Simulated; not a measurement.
System: L1₂ (Cu3Au-type) Pd3Fe. Method: HSE06-D3(BJ) (PAW).

Total energies, extrapolated to zero smearing (they compare only within this program, potentials and cutoff):

Magnetic elements are taken in their magnetic phases.

```
system                           energy (eV/atom)
-------------------------------  ----------------
L1₂ (Cu3Au-type) Pd3Fe, relaxed        -6352.2664
bcc Fe                                 -4479.4629
fcc Pd                                 -6976.0787
```

Q: Work out the enthalpy of formation per atom.

A: ΔH_f ≈ ΔE = -6352.2664 − [1 × (-4479.4629) + 3 × (-6976.0787)]/4 = -0.342 eV/atom (0 K, no vibrations). The reference value is -0.166 ± 0.03 eV/atom (measured, 298 K, copied from a table, unchecked, no zero-point or thermal correction; as tabulated in Wang et al. (2021), doi:10.1038/s41598-021-94550-5), a difference of -0.176 eV/atom.

The PAW data were made under PBE.

The crystal was run with parallel moments.

The program is a code for electronic structure.
